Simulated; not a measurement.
A calculation on ZnS (R3m, No. 160, 36 atoms in the primitive cell, lattice constants of the three times larger hexagonal cell; start mp-1196782; a measured phase of this formula has another space group) returned lattice constant a 3.810 Å, lattice parameter c 168.085 Å, cohesive energy 3.19 eV/atom.

### Question
Which level of theory produced these numbers?
A. LDA
B. PBE
C. PBEsol
D. r²SCAN

### Answer
D, r²SCAN

The others give: LDA 3.744 Å, 165.201 Å, 3.72 eV/atom; PBEsol 3.787 Å, 167.065 Å, 3.30 eV/atom; PBE 3.849 Å, 169.774 Å, 2.91 eV/atom.

Unless a cell is named, each level is at its own relaxed cell.

Caveats: the relaxation could not lower the start's symmetry, so the cell can be a saddle point above a distorted one (LDA, PBEsol, PBE, r²SCAN). The program's density-functional and Hartree–Fock values are scalar-relativistic unless marked +SOC, with PAW data made under PBE.

A start named mp-… is a Materials Project structure, which need not be a measured phase.
